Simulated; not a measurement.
Starting structure for a constructed model of the (111)A surface of zinc-blende AlAs, from a spin-polarised start, Al-terminated, 2x2 As adatom at T1 (bottom of the slab: 3 H on 4 bottom sites).

```
CELL_PARAMETERS angstrom
      8.10148     0.00000     0.00000
     -4.05074     7.01609     0.00000
      0.00000     0.00000    31.00000
ATOMIC_POSITIONS crystal
  As 0.00000 0.00000 0.31147
  As 0.50000 0.00000 0.31147
  As 0.00000 0.50000 0.31147
  As 0.50000 0.50000 0.31147
  Al 0.33333 0.16667 0.33814
  Al 0.83333 0.16667 0.33814
  Al 0.33333 0.66667 0.33814
  Al 0.83333 0.66667 0.33814
  As 0.33333 0.16667 0.41816
  As 0.83333 0.16667 0.41816
  As 0.33333 0.66667 0.41816
  As 0.83333 0.66667 0.41816
  Al 0.16667 0.33333 0.44483
  Al 0.66667 0.33333 0.44483
  Al 0.16667 0.83333 0.44483
  Al 0.66667 0.83333 0.44483
  As 0.16667 0.33333 0.52485
  As 0.66667 0.33333 0.52485
  As 0.16667 0.83333 0.52485
  As 0.66667 0.83333 0.52485
  Al 0.00000 0.00000 0.55152
  Al 0.50000 0.00000 0.55152
  Al 0.00000 0.50000 0.55152
  Al 0.50000 0.50000 0.55152
  As 0.00000 0.00000 0.63154
  As 0.50000 0.00000 0.63154
  As 0.00000 0.50000 0.63154
  As 0.50000 0.50000 0.63154
  Al 0.33333 0.16667 0.65821
  Al 0.83333 0.16667 0.65821
  Al 0.33333 0.66667 0.65821
  Al 0.83333 0.66667 0.65821
  H  0.00000 0.00000 0.26114
  H  0.50000 0.00000 0.26114
  H  0.00000 0.50000 0.26114
  As 0.33333 0.16667 0.73886
```

Computed with PBE (plane waves to 420 eV, PAW).

Set-up: 36 atoms, 14.8 Å thick at the start with caps and adatoms; mesh 3x3x1; 0.025 eV smearing; dipole correction on; 8 atoms held, the rest relaxed; held to the start's symmetry, so lower structures may exist; spin-polarised from one start with parallel moments (other orders not tried), no spin-orbit, no U. Held atoms (counted from 1): 9, 10, 11, 12, 13, 14, 15, 16.

Q: Which atoms move most when this structure relaxes, how far, and what energy is gained?

A: the energy falls by 3.37 eV; 2 Al–As bonds formed. In PBE it is, or lies within 0.01 eV a 1x1 cell of, the lowest of the 3 structures of its composition computed so far; subsurface sites and larger cells were not tried. Moves over a fifth of the largest (Å, atoms counted from 1):

| atom | Δx | Δy | Δz |
|---|---|---|---|
| As36 | 0.00 | -2.33 | -0.71 |
| Al30 | 0.00 | 0.00 | -0.81 |
| As28 | 0.00 | 0.01 | 0.56 |

Path of the relaxation:

```tsv
step	E − E_final (eV)
1	3.369
4	2.677
7	2.531
10	2.389
14	1.693
17	0.529
20	0.006
23	0.000
```
